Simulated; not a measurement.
# What S on a P site, symmetric start does to MoP

Base system: a 20-atom supercell of MoP (space group P-6m2, No. 187; a = 3.206 Å, c = 3.174 Å) at its relaxed geometry.

One thing is altered: a neutral S on a P site, symmetric start, atoms relaxed at fixed cell.

Method: plane-wave PAW DFT at the PBEsol level (unnamed code 420 eV), without spin-orbit coupling, earlier PAW set. k-mesh 6×6×5 (Γ-centred); smearing 0.05 eV (Fermi–Dirac).

```csv
quantity,base,changed,shift
energy gained by relaxation,–,0.01 eV,–
largest displacement of a host atom from its site in the perfect cell,–,0.01 Å,–
mean distance from the defect site to its nearest host atoms,2.44 Å,2.43 Å,-0.01 Å
```

The cell is small, so the values are those of an ordered compound at a high defect concentration; dilute-limit values will differ. The defect started on the symmetric site, but the skewed defect cell has no symmetry (P1), so none held the atoms in place. All final runs are without spin polarisation. The defect cell, Mo10P9S, has an odd electron count. The defect cell is not spin-polarised.
